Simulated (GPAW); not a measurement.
Worked example: relaxation of the atoms of rock-salt AgCl (2 atoms in the cell; I4mm at the start, with one atom displaced) in GPAW.

Method of the run: PBE, GPAW PAW datasets PBE (gpaw-data 1.0.1) (plane waves; GPAW).

The change in words: one atom moved by 0.15 angstrom; convergence.density: default → 1e-05 e/electron; optimizer: default → BFGS; fmax: default → 0.001 eV/Å. Reference geometry:
```xyz
2
Lattice="0.0000 2.7611 2.7611 2.7611 0.0000 2.7611 2.7611 2.7611 0.0000" Properties=species:S:1:pos:R:3 pbc="T T T"
Ag     0.0000     0.0000     0.0000
Cl     2.7611     2.7611     2.7611
```

Reference input (self-consistent single point, DFT PBE, plane waves, GPAW PAW datasets PBE (gpaw-data 1.0.1)): mode = pw; ecut = 550 eV; xc = PBE; kpts = 6 6 6; mesh shift (steps) = 0 0 0; occupations.name = fermi-dirac; occupations.width = 0.02 eV; nbands = -8; convergence.forces = 0.001 eV/Å; convergence.bands = -6; symmetry.symmorphic = false; symmetry.tolerance = 0.0005. This run's input differs from it in these lines:

```diff
@@ -1,2 +1,3 @@
 from ase import Atoms
+from ase.optimize import BFGS
 from ase.units import GPa
@@ -8,3 +9,3 @@
                     [2.761125, 2.761125, 0.000000]],
-              positions=[[0.000000, 0.000000, 0.000000],
+              positions=[[-0.000000, -0.000000, 0.150001],
                          [2.761125, 2.761125, 2.761125]],
@@ -17,3 +18,3 @@
             nbands=-8,
-            convergence={'forces': 0.001, 'bands': -6},
+            convergence={'forces': 0.001, 'density': 1e-05, 'bands': -6},
             symmetry={'symmorphic': False, 'tolerance': 0.0005},
@@ -22,2 +23,8 @@
 atoms.calc = calc
+
+opt = BFGS(atoms, logfile='-')
+converged = opt.run(fmax=0.001, steps=40)
+print('Relaxation converged:', converged)
+print('Cell:', atoms.cell.cellpar().round(4))
+print(atoms.get_scaled_positions().round(5))
```

Output, abridged:

```
     iter     time        total  log10-change:
                         energy   eigst   dens  force
iter:   1 --:--:--    -5.622465   +0.45
iter:   2 --:--:--    -5.594976   -0.94  -1.54
iter:   3 --:--:--    -5.474689   -2.02  -1.57
iter:   4 --:--:--    -5.475753   -3.30  -1.88
iter:   5 --:--:--    -5.477028c  -3.10  -1.91
iter:   6 --:--:--    -5.470942c  -4.01  -2.62
iter:   7 --:--:--    -5.469910c  -3.87  -2.65
iter:   8 --:--:--    -5.469880c  -5.24  -3.31
iter:   9 --:--:--    -5.470004c  -5.06  -3.38
iter:  10 --:--:--    -5.469897c  -5.38  -3.45
iter:  11 --:--:--    -5.469897c  -7.41c -4.36
iter:  12 --:--:--    -5.469897c  -7.83c -4.46
iter:  13 --:--:--    -5.469897c  -7.60c -4.60
iter:  14 --:--:--    -5.469897c  -9.26c -4.64
iter:  15 --:--:--    -5.469897c  -8.03c -4.70
iter:  16 --:--:--    -5.469897c  -8.42c -5.04c
iter:  17 --:--:--    -5.469897c  -9.25c -5.26c -3.12c
Converged after 17 iterations.

Dipole moment: (0.000000, 0.000000, -2.523453) |e|*Ang

Energy contributions relative to reference atoms: (reference = -157152.775749)

Kinetic:        +12.409075
Potential:      -11.707794
External:        +0.000000
XC:              -6.212826
Entropy (-ST):   -0.000000
Local:           +0.041648
SIC:             +0.000000
--------------------------
Free energy:     -5.469897
Extrapolated:    -5.469897

Showing only first 2 kpts
 Kpt  Band  Eigenvalues  Occupancy
  0    10      2.08846    2.00000
  0    11      2.35252    2.00000
  0    12      5.09810    0.00000
  0    13     14.80036    0.00000

  1    10      2.36976    2.00000
  1    11      2.88074    2.00000
  1    12      6.69559    0.00000
  1    13     12.98697    0.00000

Fermi level: 4.68938

Gap: 0.915 eV
Transition (v -> c):
   [... lines left out ...]
Direct gap: 2.746 eV
Atomic positions and initial magnetic moments
Free energy:     -5.471287
Fermi level: 4.68938
Gap: 0.913 eV
Direct gap: 2.769 eV
Atomic positions and initial magnetic moments
Free energy:     -5.484721
Fermi level: 4.68938
Gap: 0.887 eV
   [... lines left out ...]

BFGS:    4 --:--:--       -5.485471        0.000116
Relaxation converged: True
Cell: [ 3.9048  3.9048  3.9048 60.     60.     60.    ]
[[0.01358 0.01358 0.98642]
 [0.51358 0.51358 0.48642]]
Energy (eV): -5.485471
Stress tensor:
    -0.014273     0.000000     0.000000
     0.000000    -0.014273     0.000000
     0.000000     0.000000    -0.014273
Stress (GPa, Voigt): [-2.2869 -2.2869 -2.2868  0.      0.      0.    ]
```

The run converged. GPAW prints stress with tension positive. 

Summary of the result:
- Free energy E − TS (from the program's reference atoms) = -5.4855 eV
- Top of the valence band (on the code's own zero) = 4.20 eV
- Gap on the k-point mesh = 0.89 eV
- Pressure = 2.29 GPa
- Relaxation steps = 4

The starting cell has typed, rounded lattice constants, without a prior relaxation at this level. Its lattice was rescaled by up to half a per cent. For this run, on top of that: one atom moved by 0.15 angstrom. With the cell held fixed, the atoms relaxed back to the ideal rock-salt arrangement, shifted as a whole along z.

Cost on one core of a shared machine: roughly 80 s.
